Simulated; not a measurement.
A periodic model of amorphous C60H8:

```xyz
68
Lattice="8.6665 0.0000 0.0000 0.0000 8.6665 0.0000 0.0000 0.0000 8.6665" Properties=species:S:1:pos:R:3 pbc="T T T"
C      7.1066     5.7326     7.1846
C      7.2795     4.5025     5.1067
C      0.1888     1.5831     6.8891
C      7.3910     3.4808     7.4102
C      6.8930     3.2186     4.5317
C      7.1393     6.9851     6.5539
C      1.9872     6.5247     8.0007
C      2.2247     6.3482     2.7938
C      7.2389     0.8361     4.0768
C      5.6519     2.0955     2.7648
C      3.5229     3.3594     7.2030
C      2.4982     6.2725     5.4230
C      6.9955     7.4866     3.0583
C      4.3131     3.1403     6.1031
C      2.0338     7.4444     1.8284
C      2.2884     5.1100     8.1551
C      2.0673     7.0533     6.6012
C      1.2901     1.5828     4.6280
C      6.7526     1.4884     8.4182
C      2.3044     8.2259     3.9777
C      6.4932     8.3667     2.0990
C      6.7797     8.2356     7.0730
C      1.7920     5.1416     2.2921
C      5.9206     2.5342     0.1307
C      6.2022     6.3051     0.7691
C      5.9616     5.5815     2.0664
C      1.8240     0.3279     5.0129
C      1.2695     0.1803     0.0264
C      6.5019     3.8576     8.4311
C      7.4439     6.9864     5.1786
C      2.9245     4.9650     5.6730
C      7.6245     2.0388     4.7584
C      3.9171     4.0719     5.1041
C      7.5298     4.5663     6.5036
C      6.4654     5.3629     8.4197
C      1.0104     0.5056     7.3076
C      3.7192     3.4554     2.6317
C      6.8150     6.1278     3.1311
C      6.4824     0.9771     2.8027
C      5.7046     3.0736     3.7736
C      4.5486     2.4587     0.6050
C      1.6659     8.4051     6.3235
C      6.3181     7.7907     0.7977
C      2.6788     4.1134     1.9303
C      7.4207     8.0941     4.2655
C      1.1557     1.2587     0.9253
C      2.6750     4.0634     0.5215
C      7.7475     2.1085     7.5591
C      2.5206     6.8457     4.1095
C      0.2840     2.1801     5.5239
C      1.5734     1.1615     2.2523
C      1.7588     7.5305     0.4118
C      4.5204     2.4836     1.9645
C      2.7239     4.4970     6.9717
C      3.5345     3.1200     8.5698
C      6.5274     0.0144     8.3483
C      1.2599     2.0356     3.3206
C      4.4163     3.7378     3.8412
C      2.0732     8.5869     2.6255
C      7.1914     5.7460     4.4486
H      6.0819     4.5112     1.9174
H      4.9100     5.7327     2.4068
H      5.0457     2.3542     5.9741
H      1.0002     5.2635     1.5460
H      0.7468     2.1957     0.5634
H      0.4801     3.2613     5.6288
H      6.8096     0.3506     6.3257
H      0.7336     2.9654     3.1147
```

The numbers are results of PBE, scalar-relativistic without spin-orbit coupling (plane waves to 420 eV, PAW), not measurements.

Preparation: random packing, a CHGNet melt and quench, and a DFT relaxation. The hot cell started wider than the set density and was brought back towards it in steps. It is the lowest in DFT energy of 2 quenches. It is a model cell: composition and starting density were chosen by hand, and all elements were melted together. No dispersion term was used. A short ab initio anneal came between quench and relaxation. Its density started from a set value of 1.86 and ended at 1.86 g/cm³. Cooling (nominally 320 K/ps over its main leg) ran many orders faster than in experiment, which tends to leave more defects and strain. One small periodic cell is one sample of the glass; other quenches scatter about these values. The volume was held where the preparation left it, at a PBE pressure of 5.1 GPa. Stress components on the final sampling reach 9.9 GPa. On a 2×2×2 Γ-centred mesh force components of up to 0.34 eV/Å stay, since the relaxation ran on one k-point at (1/4, 1/4, 1/4).

Cut-offs for bonds: C-C 1.70 Å, C-H 1.30 Å, H-H 0.90 Å.

### Question
Give the coordination numbers, mean bond lengths and angles.

### Answer

| Quantity | Value |
|---|---|
| Mean coordination of C | 3.03 (58 with 3, 2 with 4) |
| Mean coordination of H | 1.00 (8 with 1) |
| Mean C-C bond | 1.430 Å (spread 0.037 Å, 87 counted) |
| Mean C-H bond | 1.092 Å (spread 0.011 Å, 8 counted) |
| Bond angle at C | mean 118.6°, spread 9.8° |

### Question
Which atoms depart from the most common coordination of their element?

### Answer
C26 has 4 (H61 1.09 Å, H62 1.12 Å, C38 1.47 Å, C25 1.50 Å); C50 has 4 (H66 1.10 Å, C18 1.47 Å, C3 1.49 Å, C32 1.54 Å).
